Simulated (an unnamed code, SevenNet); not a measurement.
For CaZn₂As₂ (P-3m1, No. 164, 5 atoms in the cell; start mp-9571), the machine-learned potential SevenNet-0 (trained on PBE and PBE+U data) gives:

lattice constant a: 4.198 Å
c axis length: 7.026 Å
formation enthalpy: -0.668 eV/atom

Task: What does PBEsol in the unnamed code (plane waves, PAW) give for the same quantities?

Result: 
- lattice constant a: 4.119 Å (drops by 1.9 %)
- lattice parameter c: 6.907 Å (falls by 1.7 %)
- formation enthalpy: -0.654 eV/atom (moves by +0.014 eV/atom)

Changes are worked out from the printed values.

Unless a cell is named, each level is at its own relaxed cell (SevenNet-0 21.44, PBEsol 20.30 Å³/atom).

Caveats: the relaxation could not lower the start's symmetry, so the cell can be a saddle point above a distorted one (SevenNet-0, PBEsol). The unnamed code's density-functional and Hartree–Fock values are scalar-relativistic unless marked +SOC, with PAW data made under PBE.

A start named mp-… is a Materials Project structure, which need not be a measured phase.

The unnamed code is a quantum-chemistry and plane-wave program.
